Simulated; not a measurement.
Variants of one calculation on a (110) slab of MgF2 (cut from a parent of space group no. 136; 18 atoms in the cell)

```xyz
18
Lattice="3.0709 0.0000 0.0000 0.0000 6.5765 0.0000 0.0000 0.0000 22.5040" Properties=species:S:1:pos:R:3 pbc="T T T"
Mg     1.5355     0.6480     8.9771
Mg     0.0000     3.9363     8.9771
Mg     1.5355     3.9363    12.2405
Mg     0.0000     0.6480    12.2405
Mg     1.5355     0.6480    15.5040
Mg     0.0000     3.9363    15.5040
F      0.0000     0.6480     7.6908
F      0.0000     3.9363     7.0000
F      1.5355     2.6402     8.9771
F      1.5355     5.2324     8.9771
F      0.0000     3.9363    10.9542
F      0.0000     0.6480    10.2634
F      1.5355     5.9284    12.2405
F      1.5355     1.9441    12.2405
F      0.0000     0.6480    14.2177
F      0.0000     3.9363    13.5269
F      1.5355     2.6402    15.5040
F      1.5355     5.2324    15.5040
```

Base run A: the program with PBE, PAW files, self-consistent single point.

Its settings: basis.ecutwfc = 420 eV; kpoints.mp_grid.grid = 6 3 1; hamiltonian.xc = pbe; hamiltonian.pseudopotentials = {kind: paw} (the program's default PAW files); scf.occupations.method = gaussian; scf.occupations.width = 0.136 eV; efield.axis = 3; efield.dipole_correction = true.

The starting cell comes from a database of computed structures (which also holds hypothetical and non-ambient phases and stackings), without a prior relaxation at this level. The slab is cut from that crystal, and its faces are unrelaxed. Its lattice was rescaled in the plane by a random factor within 2.5 % of one. Spin polarisation is off, though cut faces can carry moments; the slab shows no gap. The cut is polar: the lower face ends in F atoms outside the last Mg layer, while the upper face lacks them. The missing gap belongs to this termination, as bulk MgF2 is a wide-gap insulator. In the base run, forces exceed 1 eV/Å. Without a gap this mesh is coarse (it stands for a supercell whose shortest in-plane vector is 18 Å).

ΔF is the free energy per atom less that of run A. 

Run A gave: largest force (eV/Å) 1.794; k-points 8.

Runs:
- B: scf.occupations.method: gaussian → fermi_dirac; scf.occupations.width: 0.136 eV → 0.1 eV
- C: vacuum of 28 angstrom (first run: 14 Å)
- D: scf.occupations.width: 0.136 eV → 0.2 eV
- E: kpoints.mp_grid.grid: 6 3 1 → 5 3 1
- F: scf.mixing.preconditioner: default (the program chose LDOS) → kerker; scf.mixing.q_tf: default → 1.5
- G: scf.mixing.algorithm: default (the program chose MSR1) → msr1; scf.mixing.ndim: default → 20

**Question.** What does run D change against A?

**Answer.** The free energy goes down by 2.8 meV/atom and the largest force moves little (1.794 to 1.799 eV/Å).

**Question.** What does run B change against A?

**Answer.** The free energy goes down by 5.6 meV/atom and the largest force hardly changes (1.794 to 1.801 eV/Å).

| run | ΔF (meV/atom) | largest force (eV/Å) | k-points |
|---|---|---|---|
| A | 0.00 | 1.794 | 8 |
| B | -5.6 | 1.801 | 8 |
| C | 0.01 | 1.794 | 8 |
| D | -2.8 | 1.799 | 8 |
| E | 1.52 | 1.812 | 6 |
| F | 0.00 | 1.793 | 8 |
| G | 0.00 | 1.793 | 8 |

Keys are those of the program.
